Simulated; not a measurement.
Start of a relaxation of (Si,Ge,C) alloy cell C27Ge15Si22 (diamond start), prepared with a machine-learned potential:

```
CELL_PARAMETERS angstrom
      9.56087    -0.03149    -0.13764
     -0.03078     9.33678     0.07319
     -0.13681     0.07354     9.50627
ATOMIC_POSITIONS crystal
  Si 0.50831 0.99579 0.01200
  Ge 0.72644 0.27384 0.01829
  C  0.72920 0.99349 0.22255
  Ge 0.97918 0.95340 0.01773
  Ge 0.21410 0.27598 0.98102
  Si 0.48422 0.51238 0.97742
  C  0.69785 0.79765 0.03792
  C  0.22701 0.98124 0.32272
  Ge 0.50469 0.22513 0.24502
  Si 0.74853 0.47479 0.21513
  Ge 0.52093 0.01296 0.51822
  C  0.78378 0.24247 0.50032
  Ge 0.73357 0.93165 0.75234
  C  0.96946 0.46668 0.88160
  Ge 0.24326 0.74103 0.97805
  Si 0.00796 0.26670 0.24711
  C  0.26059 0.51347 0.28308
  C  0.49159 0.75150 0.27713
  C  0.99979 0.89055 0.43329
  C  0.26584 0.26596 0.53899
  Si 0.50474 0.50723 0.54865
  Si 0.74512 0.76090 0.56460
  C  0.24723 0.03871 0.71193
  Si 0.49934 0.29678 0.75523
  C  0.71263 0.51477 0.78466
  Ge 0.95358 0.77716 0.24566
  C  0.05206 0.52521 0.50514
  C  0.22904 0.75533 0.49362
  Si 0.05376 0.24988 0.73802
  Si 0.24643 0.52143 0.72562
  Si 0.50908 0.73117 0.77953
  C  0.04005 0.75094 0.65660
  C  0.63357 0.10114 0.13332
  Si 0.95022 0.45614 0.07945
  Ge 0.86856 0.09063 0.36664
  Si 0.13937 0.08254 0.16598
  Si 0.35291 0.40108 0.14762
  Si 0.60096 0.65812 0.13909
  C  0.79984 0.88312 0.12118
  Si 0.33907 0.13573 0.40173
  Si 0.64307 0.35808 0.40887
  Ge 0.87030 0.59586 0.40804
  Si 0.67378 0.16504 0.64615
  Ge 0.90864 0.39500 0.59738
  Ge 0.86910 0.13206 0.85742
  Si 0.12702 0.60939 0.15795
  Ge 0.35577 0.87957 0.17507
  Si 0.15746 0.39057 0.40507
  Si 0.36616 0.64698 0.39246
  Si 0.63367 0.86753 0.36102
  C  0.18905 0.16300 0.63613
  C  0.36239 0.38470 0.62927
  C  0.63815 0.61140 0.67957
  C  0.94150 0.81132 0.55775
  Si 0.36484 0.12136 0.86162
  C  0.62043 0.41562 0.87008
  C  0.85963 0.48483 0.77890
  C  0.15162 0.88146 0.42150
  C  0.13566 0.64713 0.58825
  Ge 0.35465 0.86595 0.63310
  C  0.11094 0.41541 0.83662
  C  0.36381 0.62041 0.85825
  C  0.61639 0.85356 0.91352
  Ge 0.11211 0.87911 0.80179
```

Level of theory: PBE (plane waves to 420 eV, PAW). No spin–orbit coupling. Its k-point mesh 2×2×2 shifted by 0.5, 0.5, 0.5, Fermi–Dirac width 0.01 eV.

Held fixed: nothing of the cell; free forces relaxed under 0.03 eV/Å.

Problem. What does it relax into, and how much energy is released?

Solution. The energy falls by 1.865 eV, and the end has space group P1.

```
CELL_PARAMETERS angstrom
      9.72521    -0.13316    -0.11099
     -0.13148     9.39840    -0.01613
     -0.11340    -0.01554     9.52883
ATOMIC_POSITIONS crystal
  Si 0.50447 0.00180 0.01092
  Ge 0.70744 0.28210 0.02118
  C  0.72073 0.00394 0.21827
  Ge 0.96085 0.96876 0.00567
  Ge 0.20221 0.27033 0.99188
  Si 0.47967 0.51898 0.97974
  C  0.68696 0.81392 0.03940
  C  0.22930 0.95799 0.31564
  Ge 0.49544 0.22711 0.24882
  Si 0.75462 0.47914 0.20025
  Ge 0.51466 0.02395 0.50317
  C  0.76685 0.26919 0.50554
  Ge 0.73704 0.95861 0.75868
  C  0.96407 0.45720 0.88171
  Ge 0.24514 0.73202 0.97996
  Si 0.01130 0.25711 0.25373
  C  0.26972 0.50933 0.28346
  C  0.50089 0.74918 0.27785
  C  0.01744 0.84196 0.42418
  C  0.26474 0.26143 0.54078
  Si 0.50813 0.50881 0.54659
  Si 0.75617 0.76825 0.57452
  C  0.24413 0.03046 0.71895
  Si 0.49490 0.29288 0.75489
  C  0.70752 0.50989 0.78994
  Ge 0.95419 0.78995 0.22611
  C  0.06578 0.52491 0.50090
  C  0.24535 0.74801 0.49866
  Si 0.04840 0.24619 0.72165
  Si 0.24693 0.51370 0.73167
  Si 0.50798 0.73654 0.78584
  C  0.04723 0.73980 0.65765
  C  0.62275 0.10618 0.13490
  Si 0.96164 0.44154 0.08224
  Ge 0.85563 0.11658 0.38093
  Si 0.13119 0.06680 0.17192
  Si 0.35605 0.39978 0.14292
  Si 0.60377 0.66257 0.13381
  C  0.79258 0.89765 0.11692
  Si 0.32714 0.12587 0.39684
  Si 0.64493 0.37148 0.39582
  Ge 0.89593 0.60285 0.40461
  Si 0.65803 0.17314 0.63653
  Ge 0.91059 0.40278 0.59862
  Ge 0.87263 0.16054 0.87207
  Si 0.13172 0.60229 0.16096
  Ge 0.36714 0.87471 0.17184
  Si 0.16235 0.38673 0.40700
  Si 0.38037 0.64320 0.39143
  Si 0.63563 0.87616 0.36180
  C  0.18882 0.15656 0.63926
  C  0.36503 0.38347 0.63044
  C  0.63926 0.61269 0.68710
  C  0.95277 0.78890 0.55278
  Si 0.35470 0.12669 0.86356
  C  0.60890 0.41660 0.87531
  C  0.85481 0.48387 0.78497
  C  0.16241 0.84995 0.41206
  C  0.15018 0.64030 0.59194
  Ge 0.36420 0.87761 0.63582
  C  0.10404 0.40704 0.83504
  C  0.36734 0.61752 0.85714
  C  0.61261 0.86411 0.91184
  Ge 0.10461 0.87039 0.81337
```
